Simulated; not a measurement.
Start from ScAu in the CsCl type structure (space group Pm-3m, No. 221; a = 3.3557 Å). Axes: x, y, z lie along the cube axes.

Level of theory: PBEsol, PAW, cutoff 420 eV, without spin-orbit coupling.

Before the change:

```
Quantity                         Value
-----------------------------  -------
Shortest interatomic distance  2.906 Å
```

Now apply this change: a free-standing slab of 5 layers (10 atoms, 2 a layer) is cut normal to [110], with 15 Å of vacuum and the in-plane cell held at bulk.

### Question
What does the calculation give for the change of the spacing d12 from its bulk value of 2.373 Å after the change?

### Answer
The change of the spacing d12 from its bulk value of 2.373 Å is -4.6 %.

### Question
What happens to the change of the spacing d23 from its bulk value of 2.373 Å?

### Answer
The change of the spacing d23 from its bulk value of 2.373 Å comes out as +1.3 %.

### Question
How does this affect the shortest interatomic distance?

### Answer
The shortest interatomic distance shrinks by 0.141 Å, from 2.906 Å to 2.765 Å.

No phonon test of stability was made. All final runs are without spin polarisation.
